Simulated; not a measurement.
zinc blende AlN, (110) cell, strained to GaN (AlN held in this type, which need not be the stable form; held in plane at the lattice of GaN): strain +3.30 and +3.30 % in plane, -1.30 % along the normal after relaxing.

```
CELL_PARAMETERS angstrom
      3.21633     0.00000     0.00000
      0.00000     4.54853     0.00000
      0.00000     0.00000     3.07285
ATOMIC_POSITIONS crystal
  Al 0.00000 0.00228 0.00000
  N  0.50000 0.24772 0.00000
  Al 0.50000 0.50228 0.50000
  N  0.00000 0.74772 0.50000
```

Values marked by level come from PBE (plane waves to 420 eV, PAW); r2SCAN (plane waves to 500 eV, PAW); PBE with spin-orbit coupling (plane waves to 420 eV, PAW); HSE06 (plane waves to 420 eV, PAW); HSE06 with spin-orbit coupling (plane waves to 420 eV, PAW). Geometries and values that name no level are of the first. Values not marked SOC have no spin–orbit coupling; PBE gaps are too small against experiment. Its k-point mesh 10×7×10, Fermi–Dirac width 0.01 eV. HSE06 ran on meshes of its own (6×5×7, 5×4×6); its edges and gaps are taken over the mesh and over extra points off it, mostly where PBE has its edges.

All levels ran on one geometry.

```
level         mesh  gap (eV)  valence edge over the mean potential (eV)  conduction edge (eV)
---------  -------  --------  -----------------------------------------  --------------------
PBE        10×7×10      3.03                                       3.30                  6.33
r2SCAN     10×7×10      3.62                                       3.04                  6.66
HSE06        6×5×7      4.23                                       2.38                  6.61
PBE+SOC    10×7×10      3.03                                       3.30                  6.33
HSE06+SOC    5×4×6      4.23                                       2.38                  6.61
```
